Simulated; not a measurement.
# A computed series for MoSi2: response to strain

Take MoSi$_{2}$ (space group I4/mmm, No. 139; a = 3.2168 Å, c = 7.8746 Å; relaxed with 0.1 eV smearing) as the base. Axes: x, y, z lie along a, b, c of the conventional cell.

Strains are applied to the cell and any free atomic positions relax.

Computed with Kohn–Sham DFT with the PBE functional, run with PAW and 420 eV plane waves, no spin-orbit coupling.

Candidates:
(a) tensor shear ε_xz = +1.71 %
(b) tensor shear ε_xz = +0.29 %
(c) tensor shear ε_xz = +1.14 %
(d) tensor shear ε_xz = +0.86 %
(e) tensor shear ε_xz = +0.57 %

Notes on the quantities. energy relative to the base: free energy F.

**Question.** Order them by energy relative to the base, highest first.

**Answer.** (a) tensor shear ε_xz = +1.71 % (+9.6 meV/atom), (c) tensor shear ε_xz = +1.14 % (+4.3 meV/atom), (d) tensor shear ε_xz = +0.86 % (+2.4 meV/atom), (e) tensor shear ε_xz = +0.57 % (+1.1 meV/atom), (b) tensor shear ε_xz = +0.29 % (+0.3 meV/atom)

Stability against distortions was not tested. The final runs are not spin-polarised.
